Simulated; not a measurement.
Consider this model of molten Si₂₄O₅₁La₂. The frame is taken from the liquid, at a set temperature of 3500 K (mean kinetic temperature of the stretch 3478 K), run with the CHGNet potential and a short-range wall. O atoms were pushed apart under 1.9 Å during the dynamics, to hinder bonds among them. The volume is set by the preparation, not predicted. It is a model cell: composition and starting density were chosen by hand, and all elements were melted together. Levels lie close to the Fermi energy in this frame, and no moments were tried. The stretch lasted under a few ps.

```xyz
77
Lattice="10.5372 0.0000 0.0000 0.0000 10.5372 0.0000 0.0000 0.0000 10.5372" Properties=species:S:1:pos:R:3 pbc="T T T"
Si     1.1448     4.6521     2.0253
Si     3.3787     8.0060     6.4951
Si     5.5852     9.0026     4.1113
Si     3.7772     9.5790     1.8241
Si     8.5231     2.8563     1.0390
Si     0.2134     9.3003     8.3563
Si     2.9033     3.1007     5.9443
Si     1.5057     5.7234     7.0429
Si     9.0652     5.7451     2.2282
Si     9.7206     7.6397     5.9842
Si     5.9898     2.7787     0.1431
Si     6.1032     4.1054     5.4231
Si     2.3409     1.7338     2.9484
Si     8.6333     2.1100     5.9159
Si     7.1634     6.7612     4.8579
Si    10.1548     1.6701     3.9019
Si     3.5491     6.7026     2.9040
Si     1.8696     4.0923     9.6591
Si     8.2764     2.8723     8.8115
Si     2.4703     0.8229     8.5611
Si     1.1881     9.1911     4.2248
Si     8.5504     8.2151     0.0960
Si     4.2605     5.6873     0.4141
Si     3.3604     8.7648     9.3162
O      0.9425     0.1330     8.4234
O      7.8771     7.2656     9.4943
O      9.5908     9.0702     7.1595
O      6.8368     2.3045     9.3734
O      4.9801     5.9787     1.8035
O      8.6281     4.3952     1.4668
O      7.1327     3.0294     6.0276
O      7.0277     8.3143     4.2352
O      0.6998     4.1929     0.4819
O      4.8724     3.3547     6.4107
O      9.1729     2.4469    10.1574
O      0.8437     1.1134     3.2329
O      3.1431     6.5005     6.6122
O     10.3156     8.0554     4.5704
O      2.9827     6.0659     4.1663
O     10.0351     2.9557     4.8853
O      2.3310     5.6255     1.7433
O      2.1369     2.2325     4.7182
O      3.6123     4.5166     9.9005
O      1.7864     8.5536     8.7965
O      9.8074     9.1588    10.1161
O      5.1845     9.4317     2.5568
O      3.3338     9.5836     0.3974
O      6.6161     5.5666     6.0394
O      6.8865     8.8274     0.1693
O      5.0954     4.5739     4.1997
O      8.2241     7.0611     6.0966
O      1.2322     5.2347     8.6917
O      2.2646     4.3708     6.5055
O      3.5332     0.7222     2.2897
O      7.8554     4.2967     8.3454
O      4.3920     8.4777     7.7978
O      8.9532     7.1945     1.3507
O      2.0722     3.1675     2.4544
O      9.0080     1.9567     7.5581
O      6.1304     4.6333    10.4994
O      0.0988     6.4874     6.7605
O     10.3596     5.0080     2.9482
O      9.1534     2.2006     2.3333
O      4.6763     7.6813     5.0206
O      3.4271     1.7241     7.2611
O      5.2026    10.3509     4.9187
O      8.9150     0.9421     4.8187
O      4.0120     7.1179     9.8815
O      3.2163     8.3344     2.6725
O      4.7601     2.0447     9.8078
O      7.0034     2.4465     1.0805
O      8.5721     6.1419     3.7776
O      2.2880     9.0502     5.7436
O      1.9580     2.3999     9.2425
O      3.7001    10.1619     8.5481
La     6.4478     5.9381     8.5842
La     5.5063     1.1884     7.1210
```

Level of theory: PBE, scalar-relativistic without spin-orbit coupling (plane waves to 420 eV, PAW). Sampling: the zone centre alone; Fermi-Dirac width 0.1 eV; no spin polarisation. One k-point is coarse where levels lie close to the Fermi energy, as here: forces can move by some tenths of an eV/Å on a denser mesh.

Question: What static pressure (without the ions' kinetic part) does the frame have on this sampling and cutoff?

Answer: -3.31 GPa

Question: What forces act on the atoms?

Answer: 
```json
[
 {"atom": "Si1", "Fx": "-0.09", "Fy": "-3.81", "Fz": "-0.58"},
 {"atom": "Si2", "Fx": "4.05", "Fy": "4.02", "Fz": "-2.47"},
 {"atom": "Si3", "Fx": "-3.35", "Fy": "1.43", "Fz": "1.78"},
 {"atom": "Si4", "Fx": "1.83", "Fy": "2.62", "Fz": "4.34"},
 {"atom": "Si5", "Fx": "3.04", "Fy": "0.14", "Fz": "2.85"},
 {"atom": "Si6", "Fx": "-0.93", "Fy": "-2.77", "Fz": "4.03"},
 {"atom": "Si7", "Fx": "3.95", "Fy": "-4.21", "Fz": "-0.31"},
 {"atom": "Si8", "Fx": "2.88", "Fy": "0.36", "Fz": "2.10"},
 {"atom": "Si9", "Fx": "-1.40", "Fy": "1.11", "Fz": "1.03"},
 {"atom": "Si10", "Fx": "-0.78", "Fy": "0.81", "Fz": "2.27"},
 {"atom": "Si11", "Fx": "-9.20", "Fy": "4.31", "Fz": "-10.25"},
 {"atom": "Si12", "Fx": "-5.68", "Fy": "2.25", "Fz": "-1.88"},
 {"atom": "Si13", "Fx": "1.32", "Fy": "-1.01", "Fz": "1.97"},
 {"atom": "Si14", "Fx": "2.55", "Fy": "3.66", "Fz": "-0.33"},
 {"atom": "Si15", "Fx": "3.38", "Fy": "-1.03", "Fz": "-0.43"},
 {"atom": "Si16", "Fx": "-7.65", "Fy": "4.32", "Fz": "-1.85"},
 {"atom": "Si17", "Fx": "0.16", "Fy": "-1.33", "Fz": "-2.50"},
 {"atom": "Si18", "Fx": "0.82", "Fy": "-2.09", "Fz": "2.37"},
 {"atom": "Si19", "Fx": "0.48", "Fy": "-1.71", "Fz": "0.96"},
 {"atom": "Si20", "Fx": "0.33", "Fy": "4.03", "Fz": "-0.53"},
 {"atom": "Si21", "Fx": "0.15", "Fy": "-2.34", "Fz": "2.23"},
 {"atom": "Si22", "Fx": "-2.26", "Fy": "0.25", "Fz": "-0.21"},
 {"atom": "Si23", "Fx": "-0.40", "Fy": "-0.11", "Fz": "-3.89"},
 {"atom": "Si24", "Fx": "0.98", "Fy": "-3.39", "Fz": "1.09"},
 {"atom": "O25", "Fx": "1.58", "Fy": "4.46", "Fz": "-0.78"},
 {"atom": "O26", "Fx": "0.87", "Fy": "-0.10", "Fz": "-0.75"},
 {"atom": "O27", "Fx": "2.79", "Fy": "-1.83", "Fz": "0.00"},
 {"atom": "O28", "Fx": "2.33", "Fy": "-1.51", "Fz": "-4.66"},
 {"atom": "O29", "Fx": "-2.67", "Fy": "2.14", "Fz": "2.59"},
 {"atom": "O30", "Fx": "-1.44", "Fy": "2.37", "Fz": "-1.32"},
 {"atom": "O31", "Fx": "4.26", "Fy": "-3.86", "Fz": "-0.90"},
 {"atom": "O32", "Fx": "0.47", "Fy": "-1.55", "Fz": "-0.24"},
 {"atom": "O33", "Fx": "2.10", "Fy": "0.07", "Fz": "-1.67"},
 {"atom": "O34", "Fx": "-2.13", "Fy": "0.00", "Fz": "-0.97"},
 {"atom": "O35", "Fx": "0.26", "Fy": "0.83", "Fz": "-1.46"},
 {"atom": "O36", "Fx": "2.28", "Fy": "-3.28", "Fz": "-2.39"},
 {"atom": "O37", "Fx": "-5.02", "Fy": "-3.69", "Fz": "2.53"},
 {"atom": "O38", "Fx": "2.16", "Fy": "1.92", "Fz": "-0.47"},
 {"atom": "O39", "Fx": "-1.34", "Fy": "-0.73", "Fz": "1.21"},
 {"atom": "O40", "Fx": "-1.26", "Fy": "0.27", "Fz": "2.56"},
 {"atom": "O41", "Fx": "3.54", "Fy": "3.90", "Fz": "-0.07"},
 {"atom": "O42", "Fx": "3.62", "Fy": "0.90", "Fz": "1.87"},
 {"atom": "O43", "Fx": "-2.75", "Fy": "0.40", "Fz": "1.36"},
 {"atom": "O44", "Fx": "-1.62", "Fy": "-1.83", "Fz": "-0.46"},
 {"atom": "O45", "Fx": "0.88", "Fy": "-0.34", "Fz": "-2.56"},
 {"atom": "O46", "Fx": "3.10", "Fy": "-0.49", "Fz": "0.06"},
 {"atom": "O47", "Fx": "-1.19", "Fy": "-1.40", "Fz": "-6.23"},
 {"atom": "O48", "Fx": "-0.72", "Fy": "-0.05", "Fz": "-1.49"},
 {"atom": "O49", "Fx": "2.80", "Fy": "-0.23", "Fz": "0.41"},
 {"atom": "O50", "Fx": "2.83", "Fy": "-1.42", "Fz": "0.57"},
 {"atom": "O51", "Fx": "1.08", "Fy": "1.71", "Fz": "0.47"},
 {"atom": "O52", "Fx": "0.46", "Fy": "0.37", "Fz": "-2.46"},
 {"atom": "O53", "Fx": "-2.45", "Fy": "0.22", "Fz": "0.19"},
 {"atom": "O54", "Fx": "-3.08", "Fy": "0.84", "Fz": "1.35"},
 {"atom": "O55", "Fx": "1.52", "Fy": "1.16", "Fz": "-0.75"},
 {"atom": "O56", "Fx": "-0.66", "Fy": "-3.58", "Fz": "-2.29"},
 {"atom": "O57", "Fx": "0.79", "Fy": "-1.14", "Fz": "0.64"},
 {"atom": "O58", "Fx": "-0.78", "Fy": "3.21", "Fz": "-1.79"},
 {"atom": "O59", "Fx": "-1.29", "Fy": "0.01", "Fz": "-1.73"},
 {"atom": "O60", "Fx": "-2.76", "Fy": "-1.09", "Fz": "0.42"},
 {"atom": "O61", "Fx": "1.42", "Fy": "-0.27", "Fz": "-0.43"},
 {"atom": "O62", "Fx": "3.99", "Fy": "0.43", "Fz": "-1.25"},
 {"atom": "O63", "Fx": "2.58", "Fy": "-2.53", "Fz": "3.40"},
 {"atom": "O64", "Fx": "0.72", "Fy": "2.26", "Fz": "-0.36"},
 {"atom": "O65", "Fx": "-4.41", "Fy": "0.26", "Fz": "-0.91"},
 {"atom": "O66", "Fx": "1.10", "Fy": "0.52", "Fz": "1.73"},
 {"atom": "O67", "Fx": "-0.70", "Fy": "-2.44", "Fz": "0.22"},
 {"atom": "O68", "Fx": "0.05", "Fy": "-0.42", "Fz": "1.48"},
 {"atom": "O69", "Fx": "-2.53", "Fy": "-3.07", "Fz": "0.39"},
 {"atom": "O70", "Fx": "-0.75", "Fy": "0.22", "Fz": "2.34"},
 {"atom": "O71", "Fx": "4.12", "Fy": "-3.19", "Fz": "8.95"},
 {"atom": "O72", "Fx": "-4.36", "Fy": "0.24", "Fz": "0.71"},
 {"atom": "O73", "Fx": "-0.74", "Fy": "-0.82", "Fz": "-0.37"},
 {"atom": "O74", "Fx": "-0.05", "Fy": "0.26", "Fz": "-0.09"},
 {"atom": "O75", "Fx": "-2.70", "Fy": "6.99", "Fz": "1.40"},
 {"atom": "La76", "Fx": "-0.78", "Fy": "0.52", "Fz": "-0.29"},
 {"atom": "La77", "Fx": "0.32", "Fy": "-1.12", "Fz": "0.50"}
]
```
(forces in eV/Å)
